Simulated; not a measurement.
## How well does each level of theory give the magnetic moment of L1₂ (Cu3Au-type) Pt3Co?

Reference value: 1.64 μB (measured, temperature not stated, Co site; as tabulated in Paudyal et al. (2004), arXiv:cond-mat/0312215).

Question: Put these levels in order of the magnetic moment that they give for L1₂ (Cu3Au-type) Pt3Co, smallest first: PBE0, PBEsol, r²SCAN.

Answer: PBEsol (1.92 μB), r²SCAN (2.25 μB), PBE0 (2.49 μB)

Unless a cell is named, each level is at its own relaxed cell (PBEsol 14.05, PBE0 14.62 Å³/atom).

Differences against the reference: PBEsol +0.28 μB, r²SCAN +0.61 μB, PBE0 +0.85 μB.

Computed moments are spin moments: for ferromagnetic elements the cell's total per atom, else within a sphere about the site; measured ones can hold an orbital part. Other magnetic orders were not compared. Spin-polarised runs: PBEsol (parallel moments), PBE0 (parallel moments), r²SCAN (parallel moments). Density-functional levels without +SOC have no spin–orbit coupling. Values are at the level's own equilibrium cell; r²SCAN at the measured cell. Cutoffs and k meshes differ between the levels. The program's density-functional and Hartree–Fock values are scalar-relativistic unless marked +SOC, with PAW data made under PBE.

Differences are worked out from the printed values.
